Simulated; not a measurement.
An input (PBE (PAW; 420 eV plane waves; no SOC), earlier PAW set):

Input:
```yaml
crystal:
  lattice:
    - [0, 2.0306572827, 1.9726610479]
    - [1.9726610479, 0, 1.9726610479]
    - [1.9726610479, 2.0306572827, 0]
  atoms:
    - { symbol: Pd, position: [0, 0, 0] }
basis: { ecutwfc: 420, ecutrho_ratio: 4, xc_grid: 2, fft_grid_basis: typed }
kpoints: { mp_grid: { grid: [29, 29, 29] } }
hamiltonian:
  xc: pbe
  dispersion: none
  pseudopotentials: { paw: { folder: ./paw }, kind: paw }
scf: { occupations: { method: fermi_dirac, width: 0.1 }, convergence: { dr2_threshold: 0.0000000001 } }
relax: { f_tol: 0.005, max_steps: 50 }
output: { forces: true, stress: true }
checkpoint: { write: state.ck, write_every: 1000 }
```

**Question.** Which symmetry and how many k-points will the program report, and about how many plane waves at Γ?

**Answer.** Space group I4/mmm (ITA 139) with 16 operations, k-points 1800 of 24389, and 315 plane waves at Γ.

**Question.** And the final pressure?

**Answer.** -4.41 GPa (compression positive).

The cells carry an imposed strain or load. Whether these cells are dynamically stable was not tested. All final runs are without spin polarisation. The cell was made from Pd in the fcc (Cu type) structure (space group Fm-3m, No. 225) by this change: uniaxial strain ε_yy = +2.94 %. Pd lies near a magnetic instability that expansion can trigger; it was not tested.
